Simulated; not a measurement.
Adsorption energy and surface dipole of N on the 1x1 (111) surface of fcc Ni, ferromagnetic, one in a 1x1 cell, started at the site 'hollow Ni-Ni-Ni over Ni at depth 4.0 Å', worked from the runs' numbers; total energies count from the potentials' own zero.

The numbers are results of PBE (plane waves to 420 eV, PAW), not measurements.

Set-up: 5 atoms, 6.0 Å thick at the start under the adsorbate (thin: gaps and levels are the slab's own); mesh 14x14x1; 0.1 eV smearing; dipole correction on; 2 atoms held, the rest relaxed; held to the start's symmetry, so lower structures may exist; spin-polarised, no spin-orbit, no U, no dispersion correction. At the end it is bonded to 3 Ni. In PBE it is, or lies within 0.03 eV of, the lowest of the starts that converged.

| quantity | value |
|---|---|
| slab with the adsorbate | -23740.143 eV |
| clean slab, same cell and mesh | -23357.584 eV |
| reference, ½ N2(g) | -384.013 eV |
| area of the cell | 5.36 Å² |
| change of the step from the bottom to the top vacuum level | 2.375 eV |

### Question
What is the adsorption energy against this reference?

### Answer
E(slab + adsorbate) − E(slab) − E(reference) = 1.45 eV, so in this state the adsorbate is less stable than in the reference, at a coverage of 18.65 a nm².

### Question
What dipole does adsorption add to the slab along the outward normal (Helmholtz relation, ε₀ = 0.005526 e/(V·Å))?

### Answer
p = −ε₀·A·ΔV = -0.070 e·Å = -0.34 D; its negative end points to the vacuum, which raises the vacuum level.
